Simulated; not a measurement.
Consider TlBr in the CsCl type structure (space group Pm-3m, No. 221; a = 3.840 Å). Axes: x, y, z lie along the cube axes.

The values are results of an electronic-structure code, LDA, PAW, cutoff 420 eV, no SOC, not measurements.

Modification: uniaxial strain ε_zz = −1.50 %, all other strain components held at zero; the atoms relax in the strained cell.

Predict the stress tensor and what it implies for the stiffness.

Stress of the strained cell less that of the base (GPa, compression positive):
```
   0.40    0.00    0.00
   0.00    0.40    0.00
   0.00    0.00    0.78
```

Then −Δσ_ii/ε with ε = -0.0150 gives secant stiffness values (nonlinear terms included at this strain): C33 ≈ 52 GPa, C13 ≈ 26 GPa and C23 ≈ 26 GPa.

No phonon test of stability was made.
